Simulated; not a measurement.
Worked example: self-consistent single point of a (100) slab of Cu3N (cut from a parent of space group no. 221; 12 atoms in the cell) in the unnamed code

Level of theory: LDA (PW92), PAW files made with PBE (plane waves; the unnamed code).

Input:

Unnamed-code input:
```yaml
# Cu3N
crystal:
  lattice:
    - [3.83950600, 0.00000000, 0.00000000]
    - [0.00000000, 3.83950600, 0.00000000]
    - [0.00000000, 0.00000000, 25.53680000]
  atoms:
    - { symbol: Cu, position: [0.00000000, 0.50000000, 0.38796200] }
    - { symbol: Cu, position: [0.00000000, 0.00000000, 0.31327300] }
    - { symbol: Cu, position: [0.50000000, 0.00000000, 0.38796200] }
    - { symbol: Cu, position: [0.00000000, 0.50000000, 0.53734600] }
    - { symbol: Cu, position: [0.00000000, 0.00000000, 0.46265400] }
    - { symbol: Cu, position: [0.50000000, 0.00000000, 0.53734600] }
    - { symbol: Cu, position: [0.00000000, 0.50000000, 0.68672700] }
    - { symbol: Cu, position: [0.00000000, 0.00000000, 0.61203400] }
    - { symbol: Cu, position: [0.50000000, 0.00000000, 0.68672700] }
    - { symbol: N, position: [0.00000000, 0.00000000, 0.38796200] }
    - { symbol: N, position: [0.00000000, 0.00000000, 0.53734600] }
    - { symbol: N, position: [0.00000000, 0.00000000, 0.68672700] }
basis:
  ecutwfc: 30.9 Ry
kpoints:
  mp_grid:
    grid: [7, 7, 1]
hamiltonian:
  xc: lda
  pseudopotentials:
    paw: { folder: ./paw }
    kind: paw
scf:
  occupations:
    method: methfessel_paxton
    width: 0.01 Ry
output:
  forces: true
  eigenvalues: true
  stress: true
```

The program printed (abridged):

```
WARN dft: RAYON_NUM_THREADS=1 ignored (pool sized by the plan → 1); use --threads N
Pseudopotentials: kind: paw
Pseudopotential: Cu, paw, valence charge 19
Pseudopotential: N, paw, valence charge 5
Crystal: 12 atoms, lattice volume = 376.459 Å³
Basis set: ecut = 420.4159175005146 eV, 7421 PW (Γ)
Bands: 112, of which v1, the nominal top of the filled ones, is band 93 counted from 1 (92 counted from 0)
Symmetry: 8 space group operations
Space group: P4mm (ITA 99), of the structure as read, at distance tolerance 7.2e-5 Å
k-points: 10 of 49
PAW frozen core: Cu, regenerated for the run's functional, and the local potential with it
PAW frozen core: N, regenerated for the run's functional, and the local potential with it
Initial density: superposition of atomic densities (neutral atoms: chi_scale 0, normalization atom)
Initial wavefunctions: pseudopotential atomic-orbital guess
Eigensolver: davidson
Functional: x = slater, c = lda
SCF iter   1: F=—  HF=-60131.569131 eV  |F-HF|=—  |Δ(HF+E_count)|=         —  Δρ=1.70e-1  dr2=8.56e1  ethr=3.10e-3  ⟨swp⟩=6.8  Hψ=4427  notcnv=0  defer=13
all-band conjugate gradients solve this SCF's bands
preconditioner: auto → LDOS
SCF iter   2: F=—  HF=-60228.315575 eV  |F-HF|=—  |Δ(HF+E_count)|=    9.67e1  S|Δr|=    0.00e0  Δρ=3.61e-1  dr2=7.90e2  ethr=3.10e-3  ⟨swp⟩=5.0  Hψ=3517  notcnv=0  defer=120  recentre
SCF iter   3: F=—  HF=-60118.166071 eV  |F-HF|=—  |Δ(HF+E_count)|=    1.10e2  S|Δr|=    0.00e0  Δρ=2.71e-2  dr2=1.31e1  ethr=3.10e-3  ⟨swp⟩=4.0  Hψ=3315  notcnv=0  defer=122
SCF iter   4: F=—  HF=-60117.012295 eV  |F-HF|=—  |Δ(HF+E_count)|=    1.15e0  S|Δr|=    0.00e0  Δρ=3.23e-2  dr2=4.22e0  ethr=3.10e-3  ⟨swp⟩=2.4  Hψ=1885  notcnv=0  defer=120
SCF iter   5: F=—  HF=-60116.548165 eV  |F-HF|=—  |Δ(HF+E_count)|=   4.64e-1  S|Δr|=    0.00e0  Δρ=9.10e-3  dr2=2.75e0  ethr=2.27e-3  ⟨swp⟩=2.3  Hψ=1776  notcnv=0  defer=120
SCF iter   6: F=—  HF=-60116.789512 eV  |F-HF|=—  |Δ(HF+E_count)|=   2.41e-1  S|Δr|=    0.00e0  Δρ=2.80e-2  dr2=1.24e1  ethr=1.48e-3  ⟨swp⟩=3.2  Hψ=1492  notcnv=0  defer=118  recentre
SCF iter   7: F=—  HF=-60116.451564 eV  |F-HF|=—  |Δ(HF+E_count)|=   3.38e-1  S|Δr|=    0.00e0  Δρ=4.35e-3  dr2=8.07e-1  ethr=1.48e-3  ⟨swp⟩=2.2  Hψ=1366  notcnv=0  defer=122
SCF iter   8: F=—  HF=-60116.435827 eV  |F-HF|=—  |Δ(HF+E_count)|=   1.57e-2  S|Δr|=    0.00e0  Δρ=2.61e-3  dr2=2.81e-1  ethr=4.34e-4  ⟨swp⟩=1.0  Hψ=1029  notcnv=0  defer=122
SCF iter   9: F=—  HF=-60116.426147 eV  |F-HF|=—  |Δ(HF+E_count)|=   9.68e-3  S|Δr|=    0.00e0  Δρ=1.10e-3  dr2=1.00e-2  ethr=1.51e-4  ⟨swp⟩=1.3  Hψ=1001  notcnv=0  defer=122
SCF iter  10: F=—  HF=-60116.425264 eV  |F-HF|=—  |Δ(HF+E_count)|=   8.83e-4  S|Δr|=    0.00e0  Δρ=4.61e-4  dr2=1.61e-3  ethr=5.39e-6  ⟨swp⟩=2.0  Hψ=1562  notcnv=0  defer=123
SCF iter  11: F=—  HF=-60116.425322 eV  |F-HF|=—  |Δ(HF+E_count)|=   5.79e-5  S|Δr|=    0.00e0  Δρ=6.18e-4  dr2=1.69e-3  ethr=8.66e-7  ⟨swp⟩=2.0  Hψ=1699  notcnv=0  defer=123
SCF iter  12: F=—  HF=-60116.425191 eV  |F-HF|=—  |Δ(HF+E_count)|=   1.31e-4  S|Δr|=    0.00e0  Δρ=1.35e-4  dr2=8.57e-5  ethr=8.66e-7  ⟨swp⟩=2.0  Hψ=1309  notcnv=0  defer=123
SCF iter  13: F=—  HF=-60116.424836 eV  |F-HF|=—  |Δ(HF+E_count)|=   3.55e-4  S|Δr|=    0.00e0  Δρ=1.15e-4  dr2=4.33e-5  ethr=4.61e-8  ⟨swp⟩=2.0  Hψ=1604  notcnv=0  defer=123
SCF iter  14: F=—  HF=-60116.424839 eV  |F-HF|=—  |Δ(HF+E_count)|=   3.61e-6  S|Δr|=    0.00e0  Δρ=4.68e-5  dr2=7.93e-6  ethr=2.33e-8  ⟨swp⟩=2.0  Hψ=1755  notcnv=0  defer=123
SCF iter  15: F=—  HF=-60116.424841 eV  |F-HF|=—  |Δ(HF+E_count)|=   2.27e-6  S|Δr|=    0.00e0  Δρ=2.36e-5  dr2=2.39e-6  ethr=4.26e-9  ⟨swp⟩=2.0  Hψ=1815  notcnv=0  defer=123
SCF iter  16: F=—  HF=-60116.424844 eV  |F-HF|=—  |Δ(HF+E_count)|=   2.26e-6  S|Δr|=    0.00e0  Δρ=1.18e-5  dr2=8.77e-7  ethr=1.29e-9  ⟨swp⟩=2.0  Hψ=1466  notcnv=0  defer=123
SCF iter  17: F=—  HF=-60116.424845 eV  |F-HF|=—  |Δ(HF+E_count)|=   8.85e-7  S|Δr|=    0.00e0  Δρ=8.48e-6  dr2=3.94e-7  ethr=4.71e-10  ⟨swp⟩=2.0  Hψ=1476  notcnv=0  defer=123
SCF iter  18: F=—  HF=-60116.424845 eV  |F-HF|=—  |Δ(HF+E_count)|=   1.12e-7  S|Δr|=    0.00e0  Δρ=4.88e-6  dr2=1.71e-7  ethr=2.12e-10  ⟨swp⟩=2.0  Hψ=1361  notcnv=0  defer=123
SCF iter  19: F=-60116.424845 eV  HF=-60116.424845 eV  |F-HF|=6.45e-8  |Δ(HF+E_count)|=   1.86e-7  S|Δr|=    0.00e0  Δρ=2.75e-6  dr2=3.06e-8  ethr=5.38e-11  ⟨swp⟩=15.1  Hψ=5566  notcnv=0
SCF 1 converged in 19 iterations: F = -60116.424845 eV  dr2 = 3.06e-8
SCF converged after 19 iterations
Stability not checked (fill_not_monotonic)
Free energy (F): -60116.424845 eV
Harris-Foulkes:  -60116.424845 eV  (|F-HF|=6.45e-8)
Internal energy: -60116.417969 eV  (E = F + TS)
E sigma→0 (E₀):  -60116.423126 eV
Entropy (-TS):   -0.006876 eV (-0.573 meV/atom)
Fermi energy:    1.952407 eV
--- Per-component energies (eV) ---
  E_band       = -5812.549685
  E_kinetic    = 2722.932891
  E_local      = -333298.968877  (includes V_loc(G=0)·N_el)
  E_nonlocal   = 8186.447339
  E_hartree    = 162179.660768
  E_xc         = -777.626699
  E_vxc        = -1003.827992  (∫ρ·V_xc dr)
  E_paw        = -16084.983115  (= ΣΔE_a)
  E_vpaw       = -6778.467945  (= ΣTr[D̂ρ^β])
  E_aug_tail   = 0.010703  (compensation charges beyond the density's cutoff)
  E_ewald      = 116951.821941
  E_core_change = 4.287080  (= ΣΔE_core)
  E_smearing   = -0.006876  (= −TS)
  E_closure    = 0.000000  (closes the sum)
  Σ components = -60116.424845   (vs F -60116.424845, Δ=0.00e0)
--- Forces (eV/Å), atoms counted from 1 ---
  atom   1  Cu     0.00000000     0.00000000    -0.08582248
  atom   2  Cu     0.00000000     0.00000000     0.97275434
  atom   3  Cu     0.00000000     0.00000000    -0.08582248
  atom   4  Cu     0.00000000     0.00000000    -0.01075953
  atom   5  Cu     0.00000000     0.00000000     0.08875253
  atom   6  Cu    -0.00000000     0.00000000    -0.01075953
  atom   7  Cu    -0.00000000     0.00000000    -0.17818692
  atom   8  Cu     0.00000000     0.00000000     0.35681395
  atom   9  Cu     0.00000000     0.00000000    -0.17818692
  atom  10  N     -0.00000000     0.00000000     0.05661384
  atom  11  N     -0.00000000     0.00000000    -0.20689236
  atom  12  N      0.00000000     0.00000000    -0.71850243
  max |Σ_I F_I| component: 2.03e-6 eV/Å
--- Stress (GPa, compression-positive) ---
       -6.278636       0.000000      -0.000000
        0.000000      -6.278636       0.000000
       -0.000000       0.000000      -3.712461
  P = ⅓ Tr σ = -5.4232 GPa (-54.232 kbar)
  The stress holds the Pulay correction. Without it, at fixed plane waves, as pw.x and ABINIT print it: P = -5.5227 GPa
--- Band table (eV; the first three rows and the last of 10) ---
  k-point 0: bands = ["-110.0757", "-110.0714", "-109.9297", "-109.6555", "-109.6512", "-109.4779", "-109.4551", "-109.2216", "-109.2174", "-68.0966", "-68.0966", "-67.9704", "-67.8209", "-67.8165", "-67.7912", "-67.7912", "-67.6812", "-67.6812", [...]
  k-point 1: bands = ["-110.0755", "-110.0716", "-109.9297", "-109.6553", "-109.6514", "-109.4779", "-109.4551", "-109.2214", "-109.2176", "-68.0966", "-68.0965", "-67.9703", "-67.8207", "-67.8168", "-67.7914", "-67.7913", "-67.6811", "-67.6809", [...]
  k-point 2: bands = ["-110.0749", "-110.0722", "-109.9297", "-109.6547", "-109.6520", "-109.4779", "-109.4551", "-109.2208", "-109.2182", "-68.0967", "-68.0962", "-67.9700", "-67.8203", "-67.8175", "-67.7917", "-67.7916", "-67.6808", "-67.6800", [...]
  k-point 9: bands = ["-110.0736", "-110.0734", "-109.9297", "-109.6534", "-109.6532", "-109.4779", "-109.4551", "-109.2196", "-109.2194", "-68.1142", "-68.0791", "-67.9691", "-67.8194", "-67.8192", "-67.8063", "-67.7775", "-67.6962", "-67.6623", [...]
```

The run converged in 19 iterations.

The starting cell comes from a database of computed structures (which also holds hypothetical and non-ambient phases and stackings), without a prior relaxation at this level. The slab is cut from that crystal, and its faces are unrelaxed. Its lattice was rescaled in the plane by a random factor within 2.5 % of one. Spin polarisation is off. The two faces of this cut differ, and no dipole correction was used.

Cost on one core of a shared machine: roughly 50 s.
